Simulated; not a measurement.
We consider cubic perovskite RbCaF3 (cubic form, which distorts at low temperature), described by revPBE (PAW).

Run with plane-wave cutoff 520 eV, 8×8×8 k mesh, Fermi–Dirac smearing 0.01 eV, scalar-relativistic PAW data made under PBE.

Computed at the level's own relaxed cell.

Problem. Predict the smallest direct gap on the k points sampled, equilibrium volume per atom and pressure derivative B′ of the bulk modulus.

Solution. 
smallest direct gap on the k points sampled: 6.61 eV
equilibrium volume per atom: 19.34 Å³/atom
pressure derivative B′ of the bulk modulus: 4.5

Note: the cell is over a tenth larger than the published one: the level's own overestimate first of all, though another phase or state, or a fault of the published cell, is possible; the relaxation could not lower the start's symmetry, so the cell can be a saddle point above a distorted one.

Spin–orbit coupling is not included.

Static lattice: no zero-point or thermal effects.

It cost around 60 core-seconds (rough) of CPU time.
